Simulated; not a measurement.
Base system: KBr in the rock salt structure (space group Fm-3m, No. 225; a = 6.705 Å). Axes: x, y, z lie along the cube axes.

Computed with PBE (PAW, no spin-orbit coupling).

Before the change:

| Property | Result |
|---|---|
| Pressure | 0.00 GPa |
| Volume per atom | 37.69 Å³ |
| Valence-band top at Γ | 0.00, 0.00, 0.00 eV |

Now apply this change: biaxial strain +1.67 %, plane normal [111], relaxed out of plane (Cartesian); in-plane vectors clamped, the third vector and the atoms free.

How does this affect the pressure, volume per atom and valence-band top at Γ?

The pressure (mean of the normal stresses, compression positive) goes from zero to -0.22 GPa; the volume per atom rises by 0.626 Å³ to 38.31 Å³; the valence-band top at Γ (three highest levels, from the VBM) changes from 0.00, 0.00, 0.00 eV to 0.00, -0.07, -0.07 eV.

The levels and masses belong to the bands next to the band gap. Whether these cells are dynamically stable was not tested.
